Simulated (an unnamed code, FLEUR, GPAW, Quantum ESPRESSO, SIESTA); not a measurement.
**One structure in several programs: ScSi₂Cu₂ (I4/mmm, 5 atoms in the cell)**

Self-consistent single point, at a second geometry (lattice scaled by 0.98). First geometry:

```
CELL_PARAMETERS angstrom
     -1.90284     1.90284     5.01380
      1.90284    -1.90284     5.01380
      1.90284     1.90284    -5.01380
ATOMIC_POSITIONS crystal
  Sc 0.00000 0.00000 0.00000
  Si 0.61353 0.61353 0.00000
  Si 0.38647 0.38647 0.00000
  Cu 0.25000 0.75000 0.50000
  Cu 0.75000 0.25000 0.50000
```

Shared settings, as the unnamed code writes them: kpoints.mp_grid.grid = 9 9 9; scf.occupations.method = fermi_dirac; scf.occupations.width = 0.01 Ry. Potentials and cutoffs stand in the table.

```json
[
 {"code": "GPAW", "model": "LDA (Perdew-Wang 92), GPAW PAW datasets LDA (gpaw-data 1.0.1)", "ΔF from the first geometry (meV/atom)": "-8.7", "pressure (GPa)": "2.38", "largest force (eV/Å)": "0.081", "cutoff": "800 eV"},
 {"code": "unnamed code", "model": "LDA (PW92), PAW files made with PBE", "ΔF from the first geometry (meV/atom)": "-12.9", "pressure (GPa)": "1.83", "largest force (eV/Å)": "0.145", "cutoff": "30.9 Ry"},
 {"code": "Quantum ESPRESSO", "model": "LDA (PZ), GBRV 1.5 ultrasoft (LDA) pseudopotentials", "ΔF from the first geometry (meV/atom)": "-11.8", "pressure (GPa)": "1.61", "largest force (eV/Å)": "0.117", "cutoff": "50 Ry"},
 {"code": "FLEUR", "model": "LDA (Perdew-Zunger), all-electron FLAPW (FLEUR), scalar-relativistic valence", "ΔF from the first geometry (meV/atom)": "-12.7", "pressure (GPa)": "–", "largest force (eV/Å)": "0.150", "cutoff": "Kmax 4 1/bohr"},
 {"code": "SIESTA", "model": "LDA PW92, numerical atomic orbitals DZP, PseudoDojo LDA standard norm-conserving potentials (rewritten from UPF to PSML)", "ΔF from the first geometry (meV/atom)": "-16.2", "pressure (GPa)": "1.26", "largest force (eV/Å)": "0.043", "cutoff": "grid 350 Ry"}
]
```

For Quantum ESPRESSO (by 0.4 GPa) the energy change implies a higher mean pressure, against the two pressures, than for the unnamed code: a possible sign of finite-basis (Pulay) stress.

A dash marks a value that a program does not give, or that is left out as unsure.

On the unnamed code's run: spin polarisation is off.

The spread over the programs that give each value: ΔF from the first geometry within 7.5 meV/atom; pressure within 1.12 GPa; largest force within 0.107 eV/Å.

SIESTA uses small atom-centred bases, whose incompleteness enters pressures, forces and empty levels differently from a plane-wave cutoff. FLEUR treats all electrons, but the usual bases taken here (sphere radii, linearisation, local orbitals, empty states) were not tested for convergence, so the values are no reference for the others. The unnamed code's pressure is given at a fixed set of plane waves, as the other plane-wave codes print theirs; with its correction for the finite basis it is 1.87 GPa. The same LDA comes in different parametrisations, which differ slightly.

The starting cell comes from a database of computed structures (which also holds hypothetical and non-ambient phases and stackings), without a prior relaxation at this level. Its lattice was rescaled by a random factor within 2.5 % of one. For this run, on top of that: lattice scaled by 0.98.

Keys are those of the unnamed code.
